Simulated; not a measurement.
A set of related cells and their Bader charge of metal.

Cell A: TiC (rock salt, Fm-3m), 16 atoms in the cell, a perfect crystal on lattice vectors that match the other cells'; spin state with PBE: run without spin, k-point mesh 6×6×6 on the run's own vectors.

Cell B: a supercell of 16 sites of TiC (rock salt, Fm-3m) with one empty C site amid 6 Ti; spin state with PBE: run without spin, k-point mesh 6×6×6.
```xyz
15
Lattice="6.1271 0.0000 0.0000 3.0636 5.3063 0.0000 3.0636 1.7688 5.0028" Properties=species:S:1:pos:R:3 pbc="T T T"
Ti     0.0000    -0.0449    -0.0317
Ti     1.5706     0.8619     2.5331
C      7.6589     2.6531     3.7521
Ti     1.5706     2.6756    -0.0317
C      7.6589     4.4219     1.2507
Ti     3.0636     3.5375     2.5014
C      9.1907     5.3063     3.7521
Ti     3.0636     0.0000     0.0000
C      3.0636     1.7688     1.2507
Ti     4.5565     0.8619     2.5331
C      4.5953     2.6531     3.7521
Ti     4.5565     2.6756    -0.0317
C      4.5953     4.4219     1.2507
Ti     6.1271     3.5824     2.5331
C      6.1271     5.3063     3.7521
```

Cell C: ZrC (rock salt, Fm-3m), 16 atoms in the cell, a perfect crystal on lattice vectors that match the other cells', k-point mesh 6×6×6 on the run's own vectors.

Cell D: a supercell of 16 sites of ZrC (rock salt, Fm-3m) with one empty C site amid 6 Zr; spin state with PBE: run without spin, k-point mesh 6×6×6.
```
CELL_PARAMETERS angstrom
      6.66042     0.00000     0.00000
      3.33021     5.76809     0.00000
      3.33021     1.92270     5.43821
ATOMIC_POSITIONS crystal
  Zr 0.00581 0.99419 0.99419
  Zr 0.00581 0.99419 0.50581
  C  0.75000 0.25000 0.75000
  Zr 0.00581 0.50581 0.99419
  C  0.75000 0.75000 0.25000
  Zr 0.00000 0.50000 0.50000
  C  0.75000 0.75000 0.75000
  Zr 0.50000 0.00000 0.00000
  C  0.25000 0.25000 0.25000
  Zr 0.49419 0.99419 0.50581
  C  0.25000 0.25000 0.75000
  Zr 0.49419 0.50581 0.99419
  C  0.25000 0.75000 0.25000
  Zr 0.49419 0.50581 0.50581
  C  0.25000 0.75000 0.75000
```

Cell E: NbC (rock salt, Fm-3m), 16 atoms in the cell, a perfect crystal on lattice vectors that match the other cells'; spin state with PBE: run without spin, k-point mesh 6×6×6 on the run's own vectors.

Cell F: a supercell of 16 sites of NbC (rock salt, Fm-3m) with one empty C site amid 6 Nb; spin state with PBE: run without spin, k-point mesh 6×6×6.
```yaml
crystal:
  lattice:
    - [6.34294, 0.00000, 0.00000]
    - [3.17147, 5.49315, 0.00000]
    - [3.17147, 1.83105, 5.17899]
  atoms:
    - { symbol: Nb, position: [0.00526, 0.99474, 0.99474] }
    - { symbol: Nb, position: [0.00526, 0.99474, 0.50526] }
    - { symbol: C, position: [0.75000, 0.25000, 0.75000] }
    - { symbol: Nb, position: [0.00526, 0.50526, 0.99474] }
    - { symbol: C, position: [0.75000, 0.75000, 0.25000] }
    - { symbol: Nb, position: [0.00000, 0.50000, 0.50000] }
    - { symbol: C, position: [0.75000, 0.75000, 0.75000] }
    - { symbol: Nb, position: [0.50000, 0.00000, 0.00000] }
    - { symbol: C, position: [0.25000, 0.25000, 0.25000] }
    - { symbol: Nb, position: [0.49474, 0.99474, 0.50526] }
    - { symbol: C, position: [0.25000, 0.25000, 0.75000] }
    - { symbol: Nb, position: [0.49474, 0.50526, 0.99474] }
    - { symbol: C, position: [0.25000, 0.75000, 0.25000] }
    - { symbol: Nb, position: [0.49474, 0.50526, 0.50526] }
    - { symbol: C, position: [0.25000, 0.75000, 0.75000] }
```

Cell G: TaC (rock salt, Fm-3m), 16 atoms in the cell, a perfect crystal on lattice vectors that match the other cells', k-point mesh 6×6×6 on the run's own vectors.

Cell H: a supercell of 16 sites of TaC (rock salt, Fm-3m) with one empty C site amid 6 Ta; spin state with PBE: run without spin, k-point mesh 6×6×6.
```yaml
crystal:
  lattice:
    - [6.32965, 0.00000, 0.00000]
    - [3.16483, 5.48164, 0.00000]
    - [3.16483, 1.82721, 5.16814]
  atoms:
    - { symbol: Ta, position: [0.00259, 0.99741, 0.99741] }
    - { symbol: Ta, position: [0.00259, 0.99741, 0.50259] }
    - { symbol: C, position: [0.75000, 0.25000, 0.75000] }
    - { symbol: Ta, position: [0.00259, 0.50259, 0.99741] }
    - { symbol: C, position: [0.75000, 0.75000, 0.25000] }
    - { symbol: Ta, position: [0.00000, 0.50000, 0.50000] }
    - { symbol: C, position: [0.75000, 0.75000, 0.75000] }
    - { symbol: Ta, position: [0.50000, 0.00000, 0.00000] }
    - { symbol: C, position: [0.25000, 0.25000, 0.25000] }
    - { symbol: Ta, position: [0.49741, 0.99741, 0.50259] }
    - { symbol: C, position: [0.25000, 0.25000, 0.75000] }
    - { symbol: Ta, position: [0.49741, 0.50259, 0.99741] }
    - { symbol: C, position: [0.25000, 0.75000, 0.25000] }
    - { symbol: Ta, position: [0.49741, 0.50259, 0.50259] }
    - { symbol: C, position: [0.25000, 0.75000, 0.75000] }
```

All numbers come from an electronic-structure code, plane waves with PAW, its PAW set soft_1, cutoff 420 eV, 500 eV for r2SCAN. The structures are at rest with PBE, within the held lattices; other levels are single points on them. Neutral cells; Fermi-Dirac smearing of at most 0.05 eV in the solids, energies taken to zero width. The lattices are those relaxed with PBE, so at other levels the solids can be strained, which adds to the spread. No structure search was made; lower ones may exist. Spin-orbit coupling is left out. Values are for these cell sizes. A dispersion term ran beside these levels; it doesn't touch the electrons. Electrons of density maxima off the nuclei are shared among the atoms. Mean over the atoms, with the range where they differ; positive means electrons lost.

Question: Predict the Bader charge of metal (e) of each cell with PBE.

Answer: 
```json
[
 {"system": "A", "PBE": "1.69"},
 {"system": "B", "PBE": "1.56 (1.51 to 1.70)"},
 {"system": "C", "PBE": "1.89"},
 {"system": "D", "PBE": "1.71 (1.65 to 1.90)"},
 {"system": "E", "PBE": "1.75"},
 {"system": "F", "PBE": "1.55 (1.47 to 1.79)"},
 {"system": "G", "PBE": "1.92"},
 {"system": "H", "PBE": "1.69 (1.60 to 1.96)"}
]
```

With PBE the value is lowest for F and highest for G.

Question: Does the picture change with the functional?

Answer: 
```json
[
 {"cell": "A", "r2SCAN": "1.79"},
 {"cell": "B", "r2SCAN": "1.64 (1.59 to 1.79)"},
 {"cell": "C", "r2SCAN": "2.00"},
 {"cell": "D", "r2SCAN": "1.81 (1.74 to 2.01)"},
 {"cell": "E", "r2SCAN": "1.85"},
 {"cell": "F", "r2SCAN": "1.63 (1.55 to 1.89)"},
 {"cell": "G", "r2SCAN": "2.01"},
 {"cell": "H", "r2SCAN": "1.77 (1.67 to 2.06)"}
]
```

With r2SCAN the value is lowest for F and highest for G.
